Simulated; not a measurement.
Take Mg2Si (space group Fm-3m, No. 225; a = 6.3261 Å) as the base.

Levels (PAW): PBEsol (420 eV, spin-orbit coupling left out); r2SCAN (500 eV, no spin-orbit coupling); HSE06 (420 eV, spin-orbit coupling left out).

At the geometry relaxed with PBEsol, these levels gave the following band gaps, in shuffled order: (a) 0.56 eV, (b) 0.12 eV, (c) 0.44 eV.

Q: Match each gap to its level.

A: (a) HSE06; (b) PBEsol; (c) r2SCAN.

Single points use the geometry relaxed with PBEsol. The hybrid gap comes from the SCF mesh plus the semilocal run's edge points and a few special points and is an upper bound. No phonon test of stability was made. A zero or small gap of Mg2Si can be the functional's error rather than a property of the material.
